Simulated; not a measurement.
**HfC: thickness series**

Consider HfC in the rock salt structure (space group Fm-3m, No. 225).

```
HfC
1.0
    0.00000     2.32035     2.32035
    2.32035     0.00000     2.32035
    2.32035     2.32035     0.00000
C Hf
1 1
Direct
  0.00000   0.00000   0.00000
  0.50000   0.50000   0.50000
```

Cartesian axes are those of the cell as printed.

Free-standing slabs (2 atom(s) a layer) normal to the z axis with 15 Å of vacuum; in-plane cell held at bulk.

Computed with r2SCAN/PAW, spin-orbit coupling left out.

Notes on the quantities. excess energy per area of both faces: slab less bulk energy over the cell's area: twice a surface energy; uncertain by up to 0.2 J/m²; layer's space group: with vacuum.

| change | excess energy per area of both faces | thickness between the outermost nuclei | layer's space group |
|---|---|---|---|
| 1 layer | – | – | P4/mmm (No. 123) |
| 2 layers | ? | 2.22 Å | P4/nmm (No. 129) |
| 3 layers | 3.8 J/m² | 4.59 Å | P4/mmm (No. 123) |
| 4 layers | 3.8 J/m² | 6.94 Å | P4/nmm (No. 129) |
| 5 layers | 3.8 J/m² | 9.26 Å | P4/mmm (No. 123) |
| 6 layers | 3.7 J/m² | 11.58 Å | P4/nmm (No. 129) |
| 7 layers | 3.7 J/m² | 13.91 Å | P4/mmm (No. 123) |

Q: Fill in the withheld entries from the trend.

A: 
- 2 layers, excess energy per area of both faces: 3.92 J/m²

Slab and bulk use different k-meshes, which limits the precision of the excess energy. Whether these cells are dynamically stable was not tested. All final runs are without spin polarisation.
